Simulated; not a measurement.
An input (PBEsol, PAW, 420 eV (scalar-relativistic without spin-orbit coupling)):

Input:
```yaml
crystal:
  lattice:
    - [7.5575400354, 0, 0]
    - [0, 7.5575400354, 0]
    - [0, 0, 5.5707212835]
  atoms:
    - { symbol: K, position: [0.5, 0, 0] }
    - { symbol: K, position: [0.5, 0.5, 0.5] }
    - { symbol: Cs, position: [0, 0, 0.5] }
    - { symbol: K, position: [0, 0.5, 0] }
basis: { ecutwfc: 420, ecutrho_ratio: 4, xc_grid: 2, fft_grid_basis: typed }
kpoints: { mp_grid: { grid: [6, 6, 9] } }
hamiltonian:
  xc: pbesol
  dispersion: none
  pseudopotentials: { kind: paw }
scf: { occupations: { method: fermi_dirac, width: 0.05 }, convergence: { dr2_threshold: 0.0000000004 } }
output: { forces: true, stress: true }
checkpoint: { write: state.ck, write_every: 1000 }
```

Question: Which set-up lines will the program print for symmetry, k-points, plane waves at Γ and bands?

Answer: Space group P4/mmm (ITA 123) with 16 operations, k-points 50 of 324, 6259 plane waves at Γ, 22 bands.

Each x is one ordered arrangement in a small cell, which overstates ordering effects compared with a random alloy. Relaxations can't break the symmetry they start with, and stability was not tested.
